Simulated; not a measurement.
Reference: CdTe (F-43m), r2SCAN with spin-orbit coupling, rigid bands (plane waves, PAW); axes and stresses refer to this cell.

```
CdTe
1.0
    0.00000     3.24465     3.24465
    3.24465     0.00000     3.24465
    3.24465     3.24465     0.00000
Cd Te
1 1
Direct
  0.00000   0.00000   0.00000
  0.25000   0.25000   0.25000
```

* **hole conductivity mass**: 0.54 mₑ
* **Seebeck coefficient, n-type 1e19 cm⁻³**: -64 μV/K
* **electron conductivity mass**: 0.099 mₑ

```
Change                                                          hole conductivity mass  Seebeck coefficient, n-type 1e19 cm⁻³  electron conductivity mass
--------------------------------------------------------------  ----------------------  -------------------------------------  --------------------------
biaxial stress in (111) of 1.5 GPa (compression positive)                      0.34 mₑ                               -66 μV/K                    0.103 mₑ
hydrostatic pressure of -0.5 GPa (compression positive)                              …                               -63 μV/K                    0.097 mₑ
hydrostatic pressure of 2 GPa (compression positive)                           0.50 mₑ                                      …                    0.105 mₑ
hydrostatic pressure of 3 GPa (compression positive)                                 …                               -68 μV/K                    0.108 mₑ
uniaxial stress along [001] of 2.5 GPa (compression positive)                        …                              -255 μV/K                     0.40 mₑ
uniaxial stress along [110] of -1.5 GPa (compression positive)                 0.39 mₑ                               -63 μV/K                    0.098 mₑ
```

Under 2.5 GPa along [001] the relaxed cell is strongly flattened along the load, far beyond a small elastic strain, so that row describes a heavily distorted crystal.

Task: What belongs in the gaps?

Result: 
- hydrostatic pressure of -0.5 GPa (compression positive), hole conductivity mass: 0.55 mₑ
- hydrostatic pressure of 2 GPa (compression positive), Seebeck coefficient, n-type 1e19 cm⁻³: -67 μV/K
- hydrostatic pressure of 3 GPa (compression positive), hole conductivity mass: 0.48 mₑ
- uniaxial stress along [001] of 2.5 GPa (compression positive), hole conductivity mass: 0.30 mₑ

Masses are for dilute carriers at 300 K, harmonic means over directions unless an axis is named. Seebeck coefficients are for the stated density at 300 K, with one relaxation time for all states and whether or not that doping can be reached. Stresses and pressures are the targets of the relaxation.  The structure type is held under load, also where the real crystal would transform.
